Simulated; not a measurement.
Worked example: self-consistent single point of MnSi (P2_13, 8 atoms in the cell) in the unnamed code

Method of the run: PBE (plane waves, PAW; the unnamed code).

Input:

Unnamed-code input:
```yaml
crystal:
  lattice:
    - [4.37887000, 0.00000000, 0.00000000]
    - [0.00000000, 4.37887000, 0.00000000]
    - [0.00000000, 0.00000000, 4.37887000]
  atoms:
    - { symbol: Mn, position: [0.36354000, 0.13646000, 0.86354000], spin: 4.0 }
    - { symbol: Mn, position: [0.13646000, 0.86354000, 0.36354000], spin: 4.0 }
    - { symbol: Mn, position: [0.86354000, 0.36354000, 0.13646000], spin: 4.0 }
    - { symbol: Mn, position: [0.63646000, 0.63646000, 0.63646000], spin: 4.0 }
    - { symbol: Si, position: [0.65422000, 0.84578000, 0.15422000] }
    - { symbol: Si, position: [0.84578000, 0.15422000, 0.65422000] }
    - { symbol: Si, position: [0.15422000, 0.65422000, 0.84578000] }
    - { symbol: Si, position: [0.34578000, 0.34578000, 0.34578000] }
basis:
  ecutwfc: 420.0
kpoints:
  mp_grid:
    grid: [6, 6, 6]
hamiltonian:
  xc: pbe
  pseudopotentials:
    kind: paw
magnetization:
  spin_polarized: true
scf:
  occupations:
    method: cold
    width: 0.136
output:
  forces: true
  eigenvalues: true
  stress: true
```

Log, with long lists cut:

```
Pseudopotentials: kind: paw
Pseudopotential: Mn, paw, valence charge 15
Pseudopotential: Si, paw, valence charge 4
Crystal: 8 atoms, lattice volume = 83.963 Å³
Basis set: ecut = 420 eV, 1647 PW (Γ), exchange–correlation on 60×60×60 points (8 copies of the dense FFT grid, shifted against one another)
Bands: 56, of which v1, the nominal top of the filled ones, is band 38 counted from 1 (37 counted from 0)
Symmetry: 12 space group operations
Space group: P213 (ITA 198), of the structure as read, at distance tolerance 4.4e-5 Å
Magnetic group: BNS 198.9 (UNI 1511), of the structure as read, at distance tolerance 4.4e-5 Å
k-points: 24 of 216 (time reversal used)
Initial density: superposition of atomic densities (chi_scale 0.1, normalization cell)
Starting moments: Σ|m| = 16 μB on 4 of 8 sites
Initial wavefunctions: pseudopotential atomic-orbital guess
Eigensolver: davidson
Functional: x = pbe(κ = 0.804, μ = 0.2195149727645171), c = pbe(β = 0.06672455060314922)
SCF iter   1: F=—  HF=-18147.004689 eV  |F-HF|=—  |Δ(HF+E_count)|=         —  Δρ=2.84e-1 (↑2.84e-1 ↓1.57e-1)  dr2=1.37e1  dr2_m=3.64e1  M=3.803 μB ∫|m|=4.628 μB  β_m=0.30  ethr=3.10e-3  ⟨swp⟩=7.5  Hψ=11136  notcnv=0
Mixer restart at iter 1: flushing history
all-band conjugate gradients solve this SCF's bands
preconditioner: auto → Kerker (q_TF=auto, 2.683 Å⁻¹)
spin=Collinear: Kerker preconditioning applied to the charge; magnetization (m = ρ↑ − ρ↓) channel mixes plain (no charge-response kernel on spin).
SCF iter   2: F=—  HF=-18137.605358 eV  |F-HF|=—  |Δ(HF+E_count)|=    9.40e0  Δρ=1.55e-1 (↑1.55e-1 ↓1.39e-1)  dr2=1.08e0  dr2_m=1.63e1  M=4.016 μB ∫|m|=4.867 μB  β_m=0.52  ethr=3.10e-3  ⟨swp⟩=3.5  Hψ=5841  notcnv=0  defer=343
SCF iter   3: F=—  HF=-18141.267422 eV  |F-HF|=—  |Δ(HF+E_count)|=    3.66e0  Δρ=5.22e-2 (↑5.22e-2 ↓4.39e-2)  dr2=4.66e-1  dr2_m=1.69e0  M=3.818 μB ∫|m|=4.445 μB  β_m=0.60  ethr=1.42e-3  ⟨swp⟩=3.5  Hψ=5435  notcnv=0  defer=347
SCF iter   4: F=—  HF=-18141.890063 eV  |F-HF|=—  |Δ(HF+E_count)|=   6.23e-1  Δρ=1.93e-2 (↑6.26e-3 ↓1.93e-2)  dr2=7.05e-1  dr2_m=5.59e-2  M=3.389 μB ∫|m|=3.915 μB  β_m=0.80  ethr=6.13e-4  ⟨swp⟩=2.3  Hψ=4601  notcnv=0  defer=342
SCF iter   5: F=—  HF=-18141.601291 eV  |F-HF|=—  |Δ(HF+E_count)|=   2.89e-1  Δρ=1.45e-2 (↑1.29e-2 ↓1.45e-2)  dr2=4.93e-1  dr2_m=3.74e-3  M=2.836 μB ∫|m|=3.196 μB  β_m=0.90  ethr=6.13e-4  ⟨swp⟩=2.7  Hψ=4549  notcnv=0  defer=342
SCF iter   6: F=—  HF=-18141.725892 eV  |F-HF|=—  |Δ(HF+E_count)|=   1.25e-1  Δρ=6.40e-3 (↑6.40e-3 ↓5.47e-3)  dr2=9.77e-2  dr2_m=3.95e-4  M=2.983 μB ∫|m|=3.367 μB  β_m=0.95  ethr=6.13e-4  ⟨swp⟩=2.2  Hψ=3749  notcnv=0  defer=342
SCF iter   7: F=—  HF=-18141.743624 eV  |F-HF|=—  |Δ(HF+E_count)|=   1.77e-2  Δρ=1.78e-3 (↑1.78e-3 ↓1.62e-3)  dr2=8.82e-3  dr2_m=1.46e-5  M=3.057 μB ∫|m|=3.451 μB  β_m=0.98  ethr=1.29e-4  ⟨swp⟩=2.0  Hψ=3700  notcnv=0  defer=342
SCF iter   8: F=—  HF=-18141.744042 eV  |F-HF|=—  |Δ(HF+E_count)|=   4.18e-4  Δρ=1.88e-4 (↑1.56e-4 ↓1.88e-4)  dr2=8.57e-5  dr2_m=4.38e-7  M=3.085 μB ∫|m|=3.484 μB  β_m=0.99  ethr=1.16e-5  ⟨swp⟩=2.0  Hψ=3326  notcnv=0  defer=342
SCF iter   9: F=—  HF=-18141.744078 eV  |F-HF|=—  |Δ(HF+E_count)|=   3.53e-5  Δρ=3.06e-5 (↑3.06e-5 ↓2.32e-5)  dr2=3.12e-7  dr2_m=5.05e-7  M=3.089 μB ∫|m|=3.488 μB  β_m=0.99  ethr=1.13e-7  ⟨swp⟩=2.0  Hψ=3655  notcnv=0  defer=342
SCF iter  10: F=—  HF=-18141.712314 eV  |F-HF|=—  |Δ(HF+E_count)|=         —  Δρ=4.74e-4 (↑3.92e-4 ↓4.74e-4)  dr2=1.27e-5  dr2_m=1.38e-4  M=3.099 μB ∫|m|=3.502 μB  β_m=0.99  ethr=4.11e-10  ⟨swp⟩=2.1  Hψ=4391  notcnv=0  defer=342
Mixer restart at iter 10: flushing history
iteration 10: the input's own smearing fills from here on; a Gaussian of 0.136 eV has filled iterations ahead of it
SCF iter  11: F=—  HF=-18141.712379 eV  |F-HF|=—  |Δ(HF+E_count)|=   6.48e-5  S|Δr|=    0.00e0  Δρ=3.05e-4 (↑2.61e-4 ↓3.05e-4)  dr2=5.74e-6  dr2_m=5.95e-5  M=3.110 μB ∫|m|=3.515 μB  β_m=1.00  ethr=4.11e-10  ⟨swp⟩=3.0  Hψ=5629  notcnv=0  defer=342
SCF iter  12: F=—  HF=-18141.712414 eV  |F-HF|=—  |Δ(HF+E_count)|=   3.53e-5  S|Δr|=    0.00e0  Δρ=3.43e-4 (↑3.43e-4 ↓1.02e-4)  dr2=5.08e-5  dr2_m=3.42e-5  M=3.122 μB ∫|m|=3.528 μB  β_m=0.69  ethr=4.11e-10  ⟨swp⟩=3.0  Hψ=5622  notcnv=0  defer=342
SCF iter  13: F=—  HF=-18141.712431 eV  |F-HF|=—  |Δ(HF+E_count)|=   1.67e-5  S|Δr|=    0.00e0  Δρ=2.70e-4 (↑6.21e-5 ↓2.70e-4)  dr2=6.79e-5  dr2_m=1.05e-5  M=3.130 μB ∫|m|=3.538 μB  β_m=0.81  ethr=4.11e-10  ⟨swp⟩=3.7  Hψ=5941  notcnv=0  defer=342
SCF iter  14: F=—  HF=-18141.712430 eV  |F-HF|=—  |Δ(HF+E_count)|=   1.47e-6  S|Δr|=    0.00e0  Δρ=1.19e-4 (↑5.71e-5 ↓1.19e-4)  dr2=4.92e-6  dr2_m=4.27e-6  M=3.139 μB ∫|m|=3.549 μB  β_m=0.79  ethr=4.11e-10  ⟨swp⟩=2.9  Hψ=4726  notcnv=0  defer=342
SCF iter  15: F=—  HF=-18141.712431 eV  |F-HF|=—  |Δ(HF+E_count)|=   1.46e-6  S|Δr|=    0.00e0  Δρ=2.09e-5 (↑1.69e-5 ↓2.09e-5)  dr2=8.34e-8  dr2_m=2.15e-7  M=3.146 μB ∫|m|=3.557 μB  β_m=0.90  ethr=1.32e-10  ⟨swp⟩=9.2  Hψ=14010  notcnv=0
SCF iter  16: F=-18141.712431 eV  HF=-18141.712431 eV  |F-HF|=2.68e-9  |Δ(HF+E_count)|=   9.39e-8  S|Δr|=    0.00e0  Δρ=3.57e-6 (↑1.90e-6 ↓3.57e-6)  dr2=5.15e-9  dr2_m=4.24e-9  M=3.147 μB ∫|m|=3.559 μB  ethr=1.10e-10  ⟨swp⟩=4.6  Hψ=8944  notcnv=0
SCF 1 converged in 16 iterations: F = -18141.712431 eV  dr2 = 5.15e-9
Stability not checked (fill_not_monotonic)
SCF converged after 16 iterations
Magnetization: 3.1474 μB (39.5737 up, 36.4263 down)
Absolute magnetization: 3.5593 μB (∫|ρ↑−ρ↓|, with the PAW one-centre terms)
Spin contamination: 0.0429 ħ² per cell (⟨S²⟩ above its minimum at these occupations)
Per-site moments (μB) at R_I (Å): [(0.7752595314506334, 0.9094143101759804), (0.7752595314506336, 0.9094143101759804), (0.775259531450634, 0.9094143101759804), (0.7752595314506332, 0.9094143101759804), (-0.02410349572151729, 0.9094143101759804), [...]
Free energy (F): -18141.712431 eV
Harris-Foulkes:  -18141.712431 eV  (|F-HF|=2.68e-9)
Internal energy: -18141.720905 eV  (E = F + TS)
E sigma→0 (E₀):  -18141.715256 eV
Entropy (-TS):   0.008474 eV (1.059 meV/atom)
Fermi energy:    17.825775 eV
--- Per-component energies (eV) ---
  E_band       = -590.758660
  E_kinetic    = 1443.010028
  E_local      = -8182.904678  (includes V_loc(G=0)·N_el)
  E_nonlocal   = 1051.971408
  E_hartree    = 3548.084331
  E_xc         = -701.277098
  E_vxc        = -803.889887  (∫ρ·V_xc dr)
  E_paw        = -7244.859810  (= ΣΔE_a)
  E_vpaw       = -1195.120178  (= ΣTr[D̂ρ^β])
  E_aug_tail   = -0.000017  (compensation charges beyond the density's cutoff)
  E_ewald      = -8055.745069
  E_smearing   = 0.008474  (= −TS)
  E_closure    = -0.000000  (closes the sum)
  Σ components = -18141.712431   (vs F -18141.712431, Δ=0.00e0)
--- Forces (eV/Å), atoms counted from 1 ---
  atom   1  Mn    -0.23762398     0.23762398    -0.23762398
  atom   2  Mn     0.23762398    -0.23762398    -0.23762398
  atom   3  Mn    -0.23762398    -0.23762398     0.23762398
  atom   4  Mn     0.23762398     0.23762398     0.23762398
  atom   5  Si    -0.01088856     0.01088856    -0.01088856
  atom   6  Si     0.01088856    -0.01088856    -0.01088856
  atom   7  Si    -0.01088856    -0.01088856     0.01088856
  atom   8  Si     0.01088856     0.01088856     0.01088856
  max |Σ_I F_I| component: 1.02e-16 eV/Å
--- Stress (GPa, compression-positive) ---
       23.759078       0.000000      -0.000000
        0.000000      23.759078       0.000000
       -0.000000       0.000000      23.759078
  P = ⅓ Tr σ = 23.7591 GPa (237.591 kbar)
  The stress holds the Pulay correction. Without it, at fixed plane waves, as pw.x and ABINIT print it: P = 23.7052 GPa
--- Band table (eV; the first three rows and the last of 48) ---
  k-point 0 ↑: bands = ["-61.4920", "-61.4511", "-61.4511", "-61.4511", "-30.3871", "-30.3871", "-30.3871", "-30.2855", "-30.2855", "-30.2855", "-30.2812", "-30.2812", "-30.1790", "-30.1790", "-30.1790", "-30.1024", "4.3193", "9.6801", "9.6801", [...]
  k-point 1 ↑: bands = ["-61.4899", "-61.4576", "-61.4504", "-61.4472", "-30.4079", "-30.3940", "-30.3599", "-30.3030", "-30.2961", "-30.2763", "-30.2742", "-30.2642", "-30.1810", "-30.1808", "-30.1750", "-30.1078", "4.5363", "8.6655", "9.7888", [...]
  k-point 2 ↑: bands = ["-61.4840", "-61.4663", "-61.4487", "-61.4460", "-30.4187", "-30.4078", "-30.3334", "-30.3091", "-30.3087", "-30.2799", "-30.2603", "-30.2498", "-30.1838", "-30.1829", "-30.1640", "-30.1231", "5.1702", "7.4014", "10.1049", [...]
  k-point 23 ↓: bands = ["-60.5664", "-60.5664", "-60.5664", "-60.5664", "-29.5685", "-29.5685", "-29.5685", "-29.5685", "-29.3754", "-29.3754", "-29.3754", "-29.3754", "-29.2414", "-29.2414", "-29.2414", "-29.2414", "8.5635", "8.5635", "8.5635", [...]
```

The run converged in 16 iterations.

The starting cell comes from a database of computed structures (which also holds hypothetical and non-ambient phases and stackings), without a prior relaxation at this level. Its lattice was rescaled by a random factor within 2.5 % of one. The moments shrank to a small part of their start, a low-spin state that need not be the lowest. With a pressure of about 24 GPa the cell is away from its equilibrium volume at this level. The unnamed code's pressure includes its estimate of the finite-basis (Pulay) stress.
